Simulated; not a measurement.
Starting geometry of a relaxation of a model of amorphous Zr20O45P2, as a machine-learned potential (CHGNet) left it. It is a model cell: composition and starting density were chosen by hand, and all elements were melted together.

```
CELL_PARAMETERS angstrom
      9.55391     0.00000     0.00000
      0.00000     9.55391     0.00000
      0.00000     0.00000     9.55391
ATOMIC_POSITIONS crystal
  Zr 0.36787 0.17918 0.85362
  Zr 0.80614 0.53920 0.06890
  Zr 0.69690 0.87755 0.34256
  Zr 0.46272 0.57781 0.93795
  Zr 0.15886 0.60161 0.22081
  Zr 0.69596 0.75395 0.72680
  Zr 0.82712 0.56387 0.44295
  Zr 0.36047 0.94531 0.12149
  Zr 0.47987 0.48044 0.27045
  Zr 0.04618 0.84334 0.52107
  Zr 0.03481 0.04254 0.83808
  Zr 0.11317 0.44249 0.88451
  Zr 0.28450 0.82217 0.79000
  Zr 0.58316 0.06670 0.61217
  Zr 0.06725 0.26395 0.52621
  Zr 0.77138 0.22843 0.28149
  Zr 0.96576 0.86618 0.13932
  Zr 0.71943 0.09073 0.96700
  Zr 0.43893 0.68618 0.51825
  Zr 0.79994 0.35681 0.72468
  O  0.45568 0.44888 0.52734
  O  0.15802 0.23321 0.87368
  O  0.67931 0.95788 0.77893
  O  0.58054 0.30296 0.29429
  O  0.23637 0.60771 0.84221
  O  0.06917 0.84461 0.74669
  O  0.69065 0.65588 0.91070
  O  0.73520 0.54434 0.64124
  O  0.41443 0.38129 0.88636
  O  0.89720 0.45821 0.89342
  O  0.50141 0.89069 0.26302
  O  0.05564 0.07052 0.60249
  O  0.10153 0.36026 0.11246
  O  0.59341 0.53365 0.10754
  O  0.01614 0.21549 0.31025
  O  0.48015 0.68643 0.73321
  O  0.75660 0.27751 0.06517
  O  0.49731 0.08416 0.00346
  O  0.80428 0.73570 0.20938
  O  0.84017 0.77424 0.54830
  O  0.25062 0.14173 0.19111
  O  0.57682 0.85122 0.53811
  O  0.26153 0.79739 0.56420
  O  0.27688 0.28640 0.65226
  O  0.39764 0.01039 0.71537
  O  0.23151 0.98767 0.92669
  O  0.01025 0.64227 0.06593
  O  0.32627 0.52241 0.11246
  O  0.61428 0.23460 0.74451
  O  0.01746 0.10187 0.07997
  O  0.75423 0.02370 0.17641
  O  0.03517 0.63376 0.40950
  O  0.44456 0.18311 0.48656
  O  0.61766 0.62701 0.38357
  O  0.85005 0.33090 0.50404
  O  0.86961 0.17341 0.81703
  O  0.24638 0.34638 0.40783
  O  0.71935 0.07190 0.44280
  O  0.88432 0.92706 0.94952
  O  0.40421 0.78826 0.98018
  O  0.32986 0.62540 0.35139
  O  0.83936 0.44914 0.26284
  O  0.02729 0.40429 0.68073
  O  0.96309 0.92551 0.34561
  O  0.18056 0.81816 0.18352
  P  0.10450 0.20603 0.17050
  P  0.36348 0.31620 0.51903
```

Level of theory: PBE, scalar-relativistic without spin-orbit coupling (plane waves to 420 eV, PAW). Sampling: the zone centre alone; Fermi-Dirac width 0.02 eV; no spin polarisation. The cell may change its shape at fixed volume.

Cut-offs for bonds: Zr-Zr 3.41 Å, Zr-O 2.62 Å, Zr-P 2.88 Å, O-O 1.58 Å, O-P 2.08 Å, P-P 2.50 Å. Two cations that share two anions don't count as bonded, nor two that share one unless they lie closer than Zr-Zr 3.32 Å, Zr-P 2.80 Å, P-P 2.29 Å.

Question: What does the relaxation do?

Answer: The energy falls by 19 meV/atom in 14 steps, and the largest force component goes from 0.67 to 0.012 eV/Å. Self-consistency was reached. Stress components of up to 1.0 GPa stay. Mean coordination at one set of cut-offs (metal atoms count anions alone where O, N, F or Cl are present): Zr 6.35 to 6.25, O 3.00 to 2.96, P 4.00 to 4.00.

Question: Which 12 atoms move most, and how (Å, apart from the cell's own change and a common shift)?

Answer: 
```json
[
 {"atom": "O64", "dx": "0.57", "dy": "0.15", "dz": "0.04"},
 {"atom": "O39", "dx": "0.03", "dy": "0.15", "dz": "0.53"},
 {"atom": "O47", "dx": "-0.31", "dy": "0.04", "dz": "0.30"},
 {"atom": "Zr2", "dx": "-0.04", "dy": "-0.26", "dz": "-0.12"},
 {"atom": "Zr3", "dx": "-0.28", "dy": "0.02", "dz": "0.03"},
 {"atom": "O27", "dx": "-0.01", "dy": "-0.23", "dz": "-0.13"},
 {"atom": "Zr17", "dx": "-0.08", "dy": "0.05", "dz": "0.22"},
 {"atom": "Zr7", "dx": "0.00", "dy": "0.18", "dz": "-0.14"},
 {"atom": "O31", "dx": "-0.20", "dy": "0.04", "dz": "-0.01"},
 {"atom": "O61", "dx": "-0.12", "dy": "-0.13", "dz": "0.09"},
 {"atom": "O54", "dx": "-0.15", "dy": "0.11", "dz": "0.02"},
 {"atom": "Zr20", "dx": "0.08", "dy": "0.01", "dz": "-0.17"}
]
```
